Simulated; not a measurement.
# Worked example: self-consistent single point of SiS2 (I-42d, 6 atoms in the cell) in the unnamed code

Computed with PBEsol, default PAW files made with PBE (plane waves; the unnamed code).

The input file:

Unnamed-code input:
```yaml
# SiS2
crystal:
  lattice:
    - [-2.71000000, 2.71000000, 4.35900000]
    - [2.71000000, -2.71000000, 4.35900000]
    - [2.71000000, 2.71000000, -4.35900000]
  atoms:
    - { symbol: S, position: [0.37500000, 0.35220000, 0.47720000] }
    - { symbol: S, position: [0.64780000, 0.12500000, 0.02280000] }
    - { symbol: S, position: [0.87500000, 0.89780000, 0.52280000] }
    - { symbol: S, position: [0.10220000, 0.62500000, 0.97720000] }
    - { symbol: Si, position: [0.00000000, 0.00000000, 0.00000000] }
    - { symbol: Si, position: [0.75000000, 0.25000000, 0.50000000] }
kpoints:
  mp_grid: { grid: [5, 5, 5] }
hamiltonian:
  xc: pbesol
  pseudopotentials: { kind: paw }
scf:
  occupations: { method: fermi_dirac, width: 0.1 }
output:
  forces: true
  eigenvalues: true
  stress: true
```

Output (repeated stretches shortened):

```
WARN basis.ecutwfc = 420 eV, the default
WARN dft: RAYON_NUM_THREADS=1 ignored (pool sized by the plan → 1); use --threads N
Pseudopotentials: kind: paw
Pseudopotential: S, paw, valence charge 6
Pseudopotential: Si, paw, valence charge 4
Crystal: 6 atoms, lattice volume = 128.052 Å³
Basis set: ecut = 420 eV, 2495 PW (Γ), exchange–correlation on 80×80×80 points (8 copies of the dense FFT grid, shifted against one another)
Bands: 22, of which v1, the nominal top of the filled ones, is band 16 counted from 1 (15 counted from 0)
Symmetry: 8 space group operations
Space group: I-42d (ITA 122), of the structure as read, at distance tolerance 5.0e-5 Å
k-points: 18 of 125 (time reversal used)
PAW frozen core: S, regenerated for the run's functional, and the local potential with it
PAW frozen core: Si, regenerated for the run's functional, and the local potential with it
Initial density: superposition of atomic densities (neutral atoms: chi_scale 0, normalization atom), corrected by the library's trained network
Initial wavefunctions: pseudopotential atomic-orbital guess
Eigensolver: davidson
Functional: x = pbesol(κ = 0.804, μ = 0.12345679012345678), c = pbesol(β = 0.046)
SCF iter   1: F=—  HF=-4786.473745 eV  |F-HF|=—  |Δ(HF+E_count)|=         —  Δρ=3.62e-3  dr2=2.31e-2  ethr=1.77e-3  ⟨swp⟩=7.9  Hψ=2416  notcnv=0
all-band conjugate gradients solve this SCF's bands
preconditioner: auto → none
SCF iter   2: F=—  HF=-4786.468073 eV  |F-HF|=—  |Δ(HF+E_count)|=   5.67e-3  Δρ=1.41e-3  dr2=2.72e-3  ethr=7.22e-5  ⟨swp⟩=2.8  Hψ=846  notcnv=0
SCF iter   3: F=—  HF=-4786.468401 eV  |F-HF|=—  |Δ(HF+E_count)|=   3.29e-4  Δρ=2.90e-4  dr2=1.38e-4  ethr=8.49e-6  ⟨swp⟩=2.2  Hψ=598  notcnv=0
SCF iter   4: F=—  HF=-4786.468422 eV  |F-HF|=—  |Δ(HF+E_count)|=   2.05e-5  Δρ=1.13e-4  dr2=1.56e-5  ethr=4.31e-7  ⟨swp⟩=2.0  Hψ=607  notcnv=0
SCF iter   5: F=—  HF=-4786.468398 eV  |F-HF|=—  |Δ(HF+E_count)|=   2.42e-5  Δρ=2.25e-5  dr2=3.95e-7  ethr=4.87e-8  ⟨swp⟩=2.8  Hψ=679  notcnv=0
SCF iter   6: F=-4786.468398 eV  HF=-4786.468398 eV  |F-HF|=6.05e-10  |Δ(HF+E_count)|=   3.41e-7  Δρ=2.27e-6  dr2=8.00e-9  ethr=3.13e-10  ⟨swp⟩=7.2  Hψ=1950  notcnv=0
SCF 1 converged in 6 iterations: F = -4786.468398 eV  dr2 = 8.00e-9
SCF converged after 6 iterations
Free energy (F): -4786.468398 eV
Harris-Foulkes:  -4786.468398 eV  (|F-HF|=6.05e-10)
Internal energy: -4786.468398 eV  (E = F + TS)
E sigma→0 (E₀):  -4786.468398 eV
Entropy (-TS):   -0.000000 eV (-0.000 meV/atom)
Fermi energy:    5.563476 eV
--- Per-component energies (eV) ---
  E_band       = -42.087628
  E_kinetic    = 513.185564
  E_local      = -657.395636  (includes V_loc(G=0)·N_el)
  E_nonlocal   = 165.071705
  E_hartree    = 203.441733
  E_xc         = -495.112419
  E_vxc        = -444.752561  (∫ρ·V_xc dr)
  E_paw        = -3334.691729  (= ΣΔE_a)
  E_vpaw       = -25.080874  (= ΣTr[D̂ρ^β])
  E_aug_tail   = 0.000017  (compensation charges beyond the density's cutoff)
  E_ewald      = -1181.278551
  E_core_change = 0.310919  (= ΣΔE_core)
  E_smearing   = -0.000000  (= −TS)
  E_closure    = -0.000000  (closes the sum)
  Σ components = -4786.468398   (vs F -4786.468398, Δ=0.00e0)
--- Forces (eV/Å), atoms counted from 1 ---
  atom   1  S      0.17719356    -0.00000000     0.00000000
  atom   2  S     -0.00000000    -0.17719356    -0.00000000
  atom   3  S     -0.17719356     0.00000000    -0.00000000
  atom   4  S     -0.00000000     0.17719356    -0.00000000
  atom   5  Si    -0.00000000    -0.00000000     0.00000000
  atom   6  Si    -0.00000000     0.00000000     0.00000000
  max |Σ_I F_I| component: 9.51e-17 eV/Å
--- Stress (GPa, compression-positive) ---
        1.421098       0.000000       0.000000
        0.000000       1.421098      -0.000000
        0.000000      -0.000000       0.733619
  P = ⅓ Tr σ = 1.1919 GPa (11.919 kbar)
  The stress holds the Pulay correction. Without it, at fixed plane waves, as pw.x and ABINIT print it: P = 1.1799 GPa
--- Band table (eV; the first three rows and the last of 18) ---
  k-point 0: bands = ["-10.3480", "-7.8713", "-7.8713", "-7.3763", "-4.3952", "-0.9224", "-0.9224", "-0.2980", "-0.1357", "0.5949", "2.0312", "2.4948", "2.4948", "3.5622", "3.5622", "3.8994", "6.8598", "8.0912", "8.1850", "9.6003", "9.6003", "10.1347"]
  k-point 1: bands = ["-10.1351", "-8.1823", "-7.9413", "-7.5066", "-4.0715", "-1.6928", "-0.7191", "0.1169", "0.4471", "0.6411", "2.3767", "2.3935", "2.5680", "3.1311", "3.4492", "3.4917", "7.3444", "8.5148", "8.7005", "9.3711", "9.6619", "10.2837"]
  k-point 2: bands = ["-9.5628", "-8.8316", "-7.9951", "-7.8209", "-3.3598", "-2.5495", "-0.2004", "0.2128", "0.4426", "1.2006", "1.8530", "2.4202", "3.0567", "3.1490", "3.6590", "3.7512", "7.7714", "7.9307", "8.4984", "8.8803", "9.3984", "9.5148"]
  k-point 17: bands = ["-9.3043", "-9.1239", "-8.0542", "-7.9230", "-2.7890", "-2.3627", "-0.2211", "-0.0890", "1.0841", "1.4726", "1.7709", "2.2209", "2.2239", "2.8773", "3.5524", "3.9200", "7.0956", "7.5570", "7.7114", "8.1203", "9.6533", "9.9273"]
```

The run converged in 6 iterations.

The starting cell comes from a database of published, mostly measured structures (it also holds non-ambient and calculated ones), without a prior relaxation at this level. The unnamed code's pressure includes its estimate of the finite-basis (Pulay) stress.
